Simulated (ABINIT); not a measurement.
Input and output of a self-consistent single point for ZnTe (F-43m, 2 atoms in the cell) (ABINIT).

Method of the run: PBE, PAW (JTH v2.0 PBE PAW) (plane waves; ABINIT).

The change in words: lattice scaled by 0.98. Reference geometry:
```yaml
crystal:
  lattice:
    - [0.00000, 3.03575, 3.03575]
    - [3.03575, 0.00000, 3.03575]
    - [3.03575, 3.03575, 0.00000]
  atoms:
    - { symbol: Zn, position: [0.50000, 0.50000, 0.50000] }
    - { symbol: Te, position: [0.25000, 0.25000, 0.25000] }
```

Reference input (self-consistent single point, DFT, PBE, plane waves, PAW (JTH v2.0 PBE PAW)): pseudos = [Zn.GGA_PBE-JTH.xml, Te.GGA_PBE-JTH.xml]; ecut = 30 Ha; pawecutdg = 60 Ha; pawxcdev = 0; ixc = 11; occopt = 1; ngkpt = 6 6 6; nshiftk = 1; shiftk = 0 0 0; potentials = JTH v2.0 PBE PAW; nband = 12; kptopt = 1. This run's input differs from it in these lines:

```diff
@@ -5,5 +5,5 @@
 rprim
-        -0.0000000000    3.0357540000    3.0357540000
-         3.0357540000    0.0000000000    3.0357540000
-         3.0357540000    3.0357540000   -0.0000000000
+        -0.0000000000    2.9750390000    2.9750390000
+         2.9750390000   -0.0000000000    2.9750390000
+         2.9750390000    2.9750390000   -0.0000000000
 natom 2
@@ -13,4 +13,4 @@
 xcart
-         3.0357540000    3.0357540000    3.0357540000
-         1.5178770000    1.5178770000    1.5178770000
+         2.9750390000    2.9750390000    2.9750390000
+         1.4875195000    1.4875195000    1.4875195000
       Angstrom
```

Output (repeated stretches shortened):

```
--- !BeginCycle
solver: {iscf: 17, nstep: 80, nline: 4, wfoptalg: 10, }
tolerances: {tolvrs: 1.00E-11, }
...

     iter   Etot(hartree)      deltaE(h)  residm     nres2
 ETOT  1  -72.074430722985    -7.207E+01 3.234E+00 4.176E+00
 ETOT  2  -72.667798650111    -5.934E-01 3.720E-01 1.918E+00
 ETOT  3  -72.663211063978     4.588E-03 8.317E-02 3.527E-01
 ETOT  4  -72.662332673115     8.784E-04 4.562E-03 2.867E-02
 ETOT  5  -72.662341011094    -8.338E-06 1.153E-02 1.813E-02
   [... 19 lines left out ...]
 ETOT 25  -72.662338051641    -2.714E-12 2.607E-05 2.401E-10
 ETOT 26  -72.662338051642    -5.116E-13 2.562E-05 9.139E-11
 ETOT 27  -72.662338051641     1.194E-12 2.746E-05 5.946E-11
 ETOT 28  -72.662338051642    -1.236E-12 2.344E-05 1.366E-12
 At SCF step   28       nres2   =  1.37E-12 < tolvrs=  1.00E-11 =>converged.

 Cartesian components of stress tensor (hartree/bohr^3)
  sigma(1 1)= -2.25189055E-04  sigma(3 2)=  0.00000000E+00
  sigma(2 2)= -2.25189055E-04  sigma(3 1)=  0.00000000E+00
  sigma(3 3)= -2.25189055E-04  sigma(2 1)=  0.00000000E+00

 ----iterations are completed or convergence reached----

 reduced coordinates (array xred) for    2 atoms
       0.500000000000      0.500000000000      0.500000000000
       0.250000000000      0.250000000000      0.250000000000
 cartesian forces (eV/Angstrom) at end:
    1      0.00000000000000    -0.00000000000000    -0.00000000000000
    2     -0.00000000000000     0.00000000000000     0.00000000000000
 frms,max,avg= 6.3633552E-30 9.6204887E-30   0.000E+00  0.000E+00  0.000E+00 e/A
   [... lines left out ...]
 Fermi (or HOMO) energy (hartree) =  -0.08334   Average Vxc (hartree)=  -0.33234
   [... lines left out ...]
local_psp           : -7.80427949624201E+01
total_energy        : -7.26623380457737E+01
total_energy_eV     : -1.97724277272863E+03
...

-Cartesian components of stress tensor (GPa)         [Pressure=  6.6253E+00 GPa]
- sigma(1 1)= -6.62528961E+00  sigma(3 2)=  0.00000000E+00
- sigma(2 2)= -6.62528961E+00  sigma(3 1)=  0.00000000E+00
- sigma(3 3)= -6.62528961E+00  sigma(2 1)=  0.00000000E+00

 Calculation completed.
```

The run converged in 28 iterations. Against the reference run the free energy goes up by 47.2 meV/atom, the pressure goes from 2.73 to 6.63 GPa and the gap on the mesh goes from 1.347 to 1.651 eV.

The starting cell comes from a database of computed structures (which also holds hypothetical and non-ambient phases and stackings), without a prior relaxation at this level. Its lattice was rescaled by a random factor within 2.5 % of one. For this run, on top of that: lattice scaled by 0.98. Spin-orbit coupling is off. With a pressure of about 7 GPa the cell is away from its equilibrium volume at this level.
